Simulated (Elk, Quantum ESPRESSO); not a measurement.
# PrHg (Pm-3m, 2 atoms in the cell) computed with different codes at matched settings

Self-consistent single point.

```yaml
crystal:
  lattice:
    - [3.84569, 0.00000, 0.00000]
    - [0.00000, 3.84569, 0.00000]
    - [0.00000, 0.00000, 3.84569]
  atoms:
    - { symbol: Pr, position: [0.50000, 0.50000, 0.50000], spin: 2.0 }
    - { symbol: Hg, position: [0.00000, 0.00000, 0.00000] }
```
(The spins are starting values, not results.)

Shared settings, as Quantum ESPRESSO writes them: occupations = smearing; smearing = gauss; degauss = 0.0073499 Ry; nspin = 2; K_POINTS = automatic 5 5 5 0 0 0. Potentials and cutoffs stand in the table.

```tsv
code	model	size of the net moment (μB/atom)	cutoff
Elk	PBEsol, all-electron FP-LAPW, Elk's shipped species files, default APW+lo basis	1.45	rgkmax 7
Quantum ESPRESSO	PBEsol, SSSP 1.1.2 efficiency (PBE) pseudopotentials	1.38	60 Ry
```

On Elk's run: spin-orbit coupling is off. With one magnetic atom in the cell only a parallel order is possible. With U or open f shells several self-consistent states can exist. The f electrons are in the valence without U or exact exchange, which can misplace them near the Fermi level. Spin-orbit terms, which matter for f shells, are left out.

The spread over the programs that give each value: size of the net moment within 0.07 μB/atom.

Elk treats all electrons, but the usual bases taken here (sphere radii, linearisation, local orbitals, empty states) were not tested for convergence, so the values are no reference for the others.

The 5 5 5 mesh is too coarse for this moment, and most of the spread comes from it. Per cell, Elk gives 2.90 μB and Quantum ESPRESSO 2.75 μB on this mesh, but 2.65 and 2.62 μB on the base mesh (11 11 11 0 0 0). Quantum ESPRESSO's pressure on the base mesh is -3.42 GPa.

The starting cell comes from a database of computed structures (which also holds hypothetical and non-ambient phases and stackings), without a prior relaxation at this level.

Left out of this page: the unnamed code and FLEUR (with a known weakness of the program).
